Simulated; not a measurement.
Take Re in the hcp (Mg type) structure (space group P6_3/mmc, No. 194; a = 2.751 Å, c = 4.442 Å) as the base.

Structures relaxed with the program, PBEsol, PAW, cutoff 420 eV, no spin-orbit coupling, earlier PAW set.

Base:

Simulated powder pattern, Cu Kα, λ = 1.54184 Å (kinematic, ideal powder, no thermal factors, no anomalous dispersion; the 10 strongest lines at most, above 2 %, up to 2θ = 90°):

```csv
2θ (°),I/Imax (%),hkl
37.76,24,(100)
40.62,26,(002)
43.09,100,(101)
56.66,15,(102)
68.18,18,(110)
75.62,20,(103)
80.66,2.8,(200)
82.49,22,(112)
84.14,16,(201)
87.94,3.2,(004)
```

Perturbation: a fraction x = 0.5 of the Re sites is given to Ta, ordered in a cell of 8 atoms (starting symmetry Ama2) and fully relaxed.

Starting cell:

```
CELL_PARAMETERS angstrom
      0.00000     0.00000    -4.61544
     -2.85863    -4.95129     0.00000
     -2.85863     4.95129     0.00000
ATOMIC_POSITIONS crystal
  Ta 0.25000 0.83333 0.16667
  Ta 0.25000 0.83333 0.66667
  Re 0.25000 0.33333 0.66667
  Re 0.25000 0.33333 0.16667
  Ta 0.75000 0.66667 0.83333
  Re 0.75000 0.66667 0.33333
  Ta 0.75000 0.16667 0.33333
  Re 0.75000 0.16667 0.83333
```

After the change:

Simulated powder pattern, Cu Kα, λ = 1.54184 Å (kinematic, ideal powder, no thermal factors, no anomalous dispersion; the 10 strongest lines at most, above 2 %, up to 2θ = 90°):

| 2θ (°) | I/Imax (%) | hkl |
|---|---|---|
| 38.13 | 35 | (022) |
| 38.58 | 56 | (200) |
| 38.93 | 100 | (140) |
| 42.94 | 92 | (122) |
| 52.67 | 12 | (142) |
| 55.36 | 25 | (222) |
| 63.16 | 21 | (062) |
| 70.04 | 19 | (340) |
| 72.81 | 20 | (322) |
| 76.51 | 24 | (262) |

The indices refer to each structure's own conventional cell; one index is shown for lines that coincide. The space group is now Ama2 (No. 40).

Each cell is one ordered arrangement of few atoms, which overstates ordering effects compared with a random alloy. Whether these cells are dynamically stable was not tested. All final runs are without spin polarisation.
